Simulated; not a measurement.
Unnamed-code run on Y (P-3m1, 2 atoms in the cell): self-consistent single point.

Level of theory: PBE (plane waves, PAW; the unnamed code).

The change in words: lattice scaled by 0.98; basis.ecutwfc: 420 eV → 230 eV. Reference geometry:
```yaml
crystal:
  lattice:
    - [1.81953, -3.15151, 0.00000]
    - [1.81953, 3.15151, 0.00000]
    - [0.00000, 0.00000, 5.71281]
  atoms:
    - { symbol: Y, position: [0.33333, 0.66667, 0.25875] }
    - { symbol: Y, position: [0.66667, 0.33333, 0.75000] }
```

Reference input (self-consistent single point, DFT, PBE, plane waves, default PAW files): basis.ecutwfc = 420 eV; kpoints.mp_grid.grid = 10 10 6; hamiltonian.xc = pbe; hamiltonian.pseudopotentials = {kind: paw} (the program's default PAW files); scf.occupations.method = gaussian; scf.occupations.width = 0.1 eV. This run's input differs from it in these lines:

Unnamed-code input:
```diff
@@ -2,5 +2,5 @@
   lattice:
-    - [1.819525, -3.151510, 0.000000]
-    - [1.819525, 3.151510, 0.000000]
-    - [0.000000, 0.000000, 5.712810]
+    - [1.783134, -3.088480, 0.000000]
+    - [1.783134, 3.088480, 0.000000]
+    - [0.000000, 0.000000, 5.598554]
   atoms:
@@ -9,3 +9,3 @@
 basis:
-  ecutwfc: 420.0 eV
+  ecutwfc: 230.0 eV
 kpoints:
```

Log, with long lists cut:

```
SCF iter   1: F=—  HF=-7696.934571 eV  |F-HF|=—  |Δ(HF+E_count)|=         —  Δρ=7.56e-3  dr2=1.49e-2  ethr=1.77e-3  ⟨swp⟩=4.9  Hψ=4613  notcnv=0
all-band conjugate gradients solve this SCF's bands
preconditioner: auto → Kerker (q_TF=auto, 2.298 Å⁻¹)
SCF iter   2: F=—  HF=-7696.930718 eV  |F-HF|=—  |Δ(HF+E_count)|=   3.85e-3  Δρ=3.79e-3  dr2=3.76e-3  ethr=6.78e-5  ⟨swp⟩=2.0  Hψ=2295  notcnv=0
SCF iter   3: F=—  HF=-7696.930686 eV  |F-HF|=—  |Δ(HF+E_count)|=   3.18e-5  Δρ=5.05e-4  dr2=1.55e-4  ethr=1.71e-5  ⟨swp⟩=2.1  Hψ=1681  notcnv=0
SCF iter   4: F=—  HF=-7696.930710 eV  |F-HF|=—  |Δ(HF+E_count)|=   2.43e-5  Δρ=1.36e-4  dr2=9.16e-6  ethr=7.03e-7  ⟨swp⟩=2.2  Hψ=1874  notcnv=0
SCF iter   5: F=—  HF=-7696.930763 eV  |F-HF|=—  |Δ(HF+E_count)|=   5.33e-5  Δρ=2.11e-5  dr2=1.69e-7  ethr=4.17e-8  ⟨swp⟩=2.0  Hψ=1858  notcnv=0
SCF iter   6: F=-7696.930763 eV  HF=-7696.930763 eV  |F-HF|=1.65e-10  |Δ(HF+E_count)|=   9.19e-9  Δρ=4.29e-6  dr2=7.32e-9  ethr=4.55e-10  ⟨swp⟩=4.2  Hψ=3185  notcnv=0
SCF 1 converged in 6 iterations: F = -7696.930763 eV  dr2 = 7.32e-9
Free energy (F): -7696.930763 eV
Internal energy: -7696.914786 eV  (E = F + TS)
E sigma→0 (E₀):  -7696.922775 eV
Entropy (-TS):   -0.015977 eV (-7.989 meV/atom)
Fermi energy:    10.096427 eV
--- Forces (eV/Å), atoms counted from 1 ---
  atom   1  Y      0.00000000     0.00000000    -0.20847053
  atom   2  Y     -0.00000000    -0.00000000     0.20847053
--- Stress (GPa, compression-positive) ---
        3.119314       0.000000      -0.000000
        0.000000       3.119314      -0.000000
       -0.000000      -0.000000       2.187795
  P = ⅓ Tr σ = 2.8088 GPa (28.088 kbar)
  The stress holds the Pulay correction. Without it, at fixed plane waves, as pw.x and ABINIT print it: P = -3.6377 GPa
```

The run converged in 6 iterations. Against the reference run the free energy rises by 206 meV/atom, the pressure goes from 0.11 to 2.81 GPa and the largest force goes from 0.181 to 0.208 eV/Å.

The starting cell has typed, rounded lattice constants, without a prior relaxation at this level. Its lattice was rescaled by up to half a per cent. One atom was moved a little off its site on purpose. For this run, on top of that: lattice scaled by 0.98. The unnamed code's pressure includes its estimate of the finite-basis (Pulay) stress. Without the estimate this run gives -3.64 GPa. The cutoff lies below the one recommended for these files.
